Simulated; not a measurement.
A geometry from early in the relaxation of the (000-1) surface of wurtzite GaN, N-terminated, 2x2 with 3 H on 4 top atoms (bottom of the slab: 3 H on 4 bottom sites).

```yaml
crystal:
  lattice:
    - [6.43695, 0.00000, 0.00000]
    - [-3.21848, 5.57456, 0.00000]
    - [0.00000, 0.00000, 30.00000]
  atoms:
    - { symbol: Ga, position: [0.33333, 0.16667, 0.32296] }
    - { symbol: Ga, position: [0.83333, 0.16667, 0.32296] }
    - { symbol: Ga, position: [0.33333, 0.66667, 0.32296] }
    - { symbol: Ga, position: [0.83333, 0.66667, 0.32296] }
    - { symbol: N, position: [0.16667, 0.33333, 0.34450] }
    - { symbol: N, position: [0.66667, 0.33333, 0.34450] }
    - { symbol: N, position: [0.16667, 0.83333, 0.34450] }
    - { symbol: N, position: [0.66667, 0.83333, 0.34450] }
    - { symbol: Ga, position: [0.16667, 0.33333, 0.41034] }
    - { symbol: Ga, position: [0.66667, 0.33333, 0.41034] }
    - { symbol: Ga, position: [0.16667, 0.83333, 0.41034] }
    - { symbol: Ga, position: [0.66667, 0.83333, 0.41034] }
    - { symbol: N, position: [0.33333, 0.16667, 0.43189] }
    - { symbol: N, position: [0.83333, 0.16667, 0.43189] }
    - { symbol: N, position: [0.33333, 0.66667, 0.43189] }
    - { symbol: N, position: [0.83333, 0.66667, 0.43189] }
    - { symbol: Ga, position: [0.33333, 0.16667, 0.49773] }
    - { symbol: Ga, position: [0.83333, 0.16667, 0.49773] }
    - { symbol: Ga, position: [0.33333, 0.66667, 0.49773] }
    - { symbol: Ga, position: [0.83333, 0.66667, 0.49773] }
    - { symbol: N, position: [0.16667, 0.33333, 0.51927] }
    - { symbol: N, position: [0.66667, 0.33333, 0.51927] }
    - { symbol: N, position: [0.16667, 0.83333, 0.51927] }
    - { symbol: N, position: [0.66667, 0.83333, 0.51927] }
    - { symbol: Ga, position: [0.16667, 0.33333, 0.58511] }
    - { symbol: Ga, position: [0.66667, 0.33333, 0.58511] }
    - { symbol: Ga, position: [0.16667, 0.83333, 0.58511] }
    - { symbol: Ga, position: [0.66667, 0.83333, 0.58511] }
    - { symbol: N, position: [0.33333, 0.16667, 0.60666] }
    - { symbol: N, position: [0.83333, 0.16667, 0.60666] }
    - { symbol: N, position: [0.33333, 0.66667, 0.60666] }
    - { symbol: N, position: [0.83333, 0.66667, 0.60666] }
    - { symbol: Ga, position: [0.33333, 0.16667, 0.67250] }
    - { symbol: Ga, position: [0.83333, 0.16667, 0.67250] }
    - { symbol: Ga, position: [0.33333, 0.66667, 0.67250] }
    - { symbol: Ga, position: [0.83333, 0.66667, 0.67250] }
    - { symbol: N, position: [0.16667, 0.33333, 0.69404] }
    - { symbol: N, position: [0.66667, 0.33333, 0.69404] }
    - { symbol: N, position: [0.16667, 0.83333, 0.69404] }
    - { symbol: N, position: [0.66667, 0.83333, 0.69404] }
    - { symbol: H, position: [0.33333, 0.16667, 0.26996] }
    - { symbol: H, position: [0.83333, 0.16667, 0.26996] }
    - { symbol: H, position: [0.33333, 0.66667, 0.26996] }
    - { symbol: H, position: [0.16667, 0.33333, 0.73004] }
    - { symbol: H, position: [0.66667, 0.33333, 0.73004] }
    - { symbol: H, position: [0.16667, 0.83333, 0.73004] }
```

Slab: 46 atoms, 13.8 Å thick at the start with caps and adatoms (thin: gaps and levels are the slab's own); k 4x4x1, smearing 0.025 eV, dipole-corrected; one frame; held to the start's symmetry, so lower structures may exist; no spin, no spin-orbit, no U.

### Question
Which of the free atoms feel forces over three tenths of the largest in PBE, and what are they? Held atoms (counted from 1): 9, 10, 11, 12, 13, 14, 15, 16.

### Answer


| atom | Fx (eV/Å) | Fy | Fz |
|---|---|---|---|
| Ga4 | 0.00 | 0.00 | 2.43 |
| Ga34 | 0.00 | -1.99 | 0.51 |
| Ga35 | 1.72 | 0.99 | 0.51 |
| Ga36 | -1.72 | 0.99 | 0.50 |
| H44 | 0.00 | 0.00 | -1.90 |
| H45 | 0.00 | 0.00 | -1.90 |
| H46 | 0.00 | 0.00 | -1.90 |
| N37 | 0.00 | 0.00 | 1.53 |
| N38 | 0.00 | 0.00 | 1.53 |
| N39 | 0.00 | 0.00 | 1.53 |
| Ga2 | 0.41 | 0.24 | -1.30 |
| Ga3 | 0.00 | -0.48 | -1.30 |
| Ga1 | -0.41 | 0.24 | -1.30 |
| N5 | 0.00 | 0.00 | 1.22 |
